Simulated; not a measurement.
What strain tensor (xx, yy, zz, yz, xz, xy) = (+0.73, −0.91, −1.48, +0.45, −1.28, +0.61) % does to PbS

Take PbS in the rock salt structure (space group Fm-3m, No. 225; a = 5.9028 Å) as the base. Axes: x, y, z lie along the cube axes.

It is then changed as follows: strain tensor (xx, yy, zz, yz, xz, xy) = (+0.73, −0.91, −1.48, +0.45, −1.28, +0.61) %, atoms relaxed at fixed cell.

The values are results of PBEsol/PAW, no spin-orbit coupling, earlier PAW set, not measurements. Γ-centred 10×10×10 mesh, Fermi–Dirac width 0.05 eV.

The volume per atom shrinks by 0.43 Å³, from 25.71 Å³ to 25.28 Å³ and the space group changes from Fm-3m (No. 225) to P-1 (No. 2). The shortest interatomic distance drops by 0.043 Å, from 2.951 Å to 2.908 Å and the energy rises by 5.6 meV/atom. The pressure (mean of the normal stresses, compression positive) goes from zero to 1.1 GPa and the band gap becomes zero (base: 0.20 eV). The stress (xx, yy, zz, yz, xz, xy; compression positive) amounts to (-0.7, 1.5, 2.4, -0.2, 0.5, -0.2) GPa (rough).

Final structure:

```
CELL_PARAMETERS angstrom
     -0.01963     2.93769     2.92087
      2.93533     0.03114     2.87010
      2.99096     2.94256    -0.02450
ATOMIC_POSITIONS crystal
  S  0.00000 0.00000 0.00000
  Pb 0.50000 0.50000 0.50000
```

The mesh was chosen for an insulator and is coarse for the gapless case. Without a gap, meshes like the base's 10×10×10 leave anisotropic stresses uncertain by several tenths of a GPa, and small strain energies with them. With Pb present, leaving out spin-orbit coupling can change the band edges. No phonon test of stability was made. The final runs are not spin-polarised. A zero or small gap of PbS can be the functional's error rather than a property of the material.
